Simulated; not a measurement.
## Effect of biaxial strain −2.08 %, plane normal [111], relaxed out of plane on KCl

Start from KCl in the rock salt structure (space group Fm-3m, No. 225; a = 6.381 Å). Axes: x, y, z lie along the cube axes.

The change: biaxial strain −2.08 %, plane normal [111], relaxed out of plane (Cartesian); in-plane vectors clamped, the third vector and the atoms free.

Level of theory: PBE (PAW; 420 eV plane waves; no spin-orbit coupling). Γ-centred 9×9×9 mesh, Fermi–Dirac width 0.05 eV.

| quantity | base | changed | shift |
|---|---|---|---|
| volume per atom | 32.48 Å³ | 31.75 Å³ | -0.73 Å³ |
| space group | Fm-3m (No. 225) | R-3m (No. 166) | – |
| shortest interatomic distance | 3.191 Å | 3.168 Å | -0.023 Å |
| energy relative to the base (free energy F) | 0 meV/atom | +2.4 meV/atom | +2.4 meV/atom |
| pressure (mean of the normal stresses, compression positive) | 0.00 GPa | 0.38 GPa | +0.38 GPa |
| band gap | 5.05 eV | 5.09 eV | +0.04 eV |
| gap character | direct at Γ | direct at Γ | – |
| electron mass | 0.45 mₑ (at Γ) | 0.45 mₑ (at Γ) | – |
| valence-band top at Γ (three highest levels, from the VBM) | 0.00, 0.00, 0.00 eV | 0.00, 0.00, -0.08 eV | – |
| valley order (the lowest conduction-band minima on the path, energy above the VBM, named in the base's zone) | Γ 5.05 eV | Γ 5.09 eV; X along [010] 6.51 eV | – |
| out-of-plane strain | – | +1.94 % | – |
| ratio −ε⊥/ε∥ | – | 0.93 | – |

Final structure (turned so that z lies along the plane normal):

```xyz
2
Lattice="4.4185 0.0000 0.0000 2.2092 3.8265 0.0000 2.2092 -1.2755 3.7558" Properties=species:S:1:pos:R:3 pbc="T T T"
K      0.0000     0.0000     0.0000
Cl     2.2092     1.2755     1.8779
```

Masses are band curvatures over ±0.01 Å⁻¹ around the edge. Stability against distortions was not tested. k-point labels follow each cell's own Brillouin zone.
